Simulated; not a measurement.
# Carrier doping in Mg2Si

Base system: Mg2Si (space group Fm-3m, No. 225; a = 6.338 Å).

Carriers are added at fixed cell with a uniform background; the Fermi–Dirac width is that of 300 K.

The values are results of r2SCAN, PAW, 500 eV (spin-orbit coupling left out), not measurements.

Candidates:
(a) electrons 2.0×10^21 cm⁻³
(b) electrons 7.0×10^21 cm⁻³
(c) holes 2.0×10^21 cm⁻³

Before the change:

* **Gap between the host's bands**: 0.45 eV

### Question
Order them by gap between the host's bands, highest first.

### Answer
(c) holes 2.0×10^21 cm⁻³ (0.52 eV), (a) electrons 2.0×10^21 cm⁻³ (0.42 eV), (b) electrons 7.0×10^21 cm⁻³ (0.36 eV)

Carriers are added with a uniform compensating background; total energy and stress of such cells depend on the potential's zero and are not compared; many-body gap narrowing is missing at this level. Stability against distortions was not tested.
